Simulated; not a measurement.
## Effect of As vacancy on AlAs

Start from a 16-atom supercell of AlAs in the wurtzite structure (space group P6_3mc, No. 186; a = 4.005 Å, c = 6.589 Å) at its relaxed geometry.

Modification: one As atom is removed, atoms relaxed at fixed cell.

Level of theory: r2SCAN, PAW, 500 eV (no SOC). k-mesh 5×5×5 (Γ-centred); smearing 0.01 eV (Fermi–Dirac).

```tsv
quantity	base	changed	shift
pressure	0.0 GPa	-2.7 GPa	-2.7 GPa
gap of the periodic defect cell	2.14 eV	zero	–
total moment of the cell	–	0.0 μB	–
largest displacement of a host atom from its site in the perfect cell	–	0.29 Å	–
mean distance from the defect site to its nearest host atoms	2.46 Å	2.29 Å	-0.17 Å
```

Final structure:

```
CELL_PARAMETERS angstrom
      8.01083     0.00000     0.00000
     -4.00542     6.93758     0.00000
      4.00542     6.93758     6.58895
ATOMIC_POSITIONS crystal
  Al 0.37699 0.21033 0.95634
  Al 0.32928 0.66284 0.00359
  Al 0.82997 0.16353 0.00359
  Al 0.82997 0.66284 0.00359
  Al 0.66577 0.81548 0.50937
  Al 0.66577 0.34092 0.50937
  Al 0.14033 0.81548 0.50937
  Al 0.16372 0.33039 0.50295
  As 0.70597 0.03972 0.62653
  As 0.20722 0.54097 0.62653
  As 0.20722 0.03972 0.62653
  As 0.04783 0.20548 0.12335
  As 0.04783 0.71901 0.12335
  As 0.53430 0.20548 0.12335
  As 0.53832 0.70499 0.12834
```

Site moments (μB): Al 0.0, Al 0.0, Al 0.0, Al 0.0, Al 0.0, Al 0.0, Al 0.0, Al 0.0, As 0.0, As 0.0, As 0.0, As 0.0, As 0.0, As 0.0, As 0.0.

Cost of the whole job for the changed cell (relaxation, final SCF and bands): around 40 core-minutes (rough).

Other magnetic orders were not ruled out. Small neutral supercell, no image correction; dilute-limit values will differ. Relaxations can't break the symmetry they start with, and stability was not tested. In one run the seeded moments were lost during the SCF. This is not the ambient-pressure structure of AlAs.
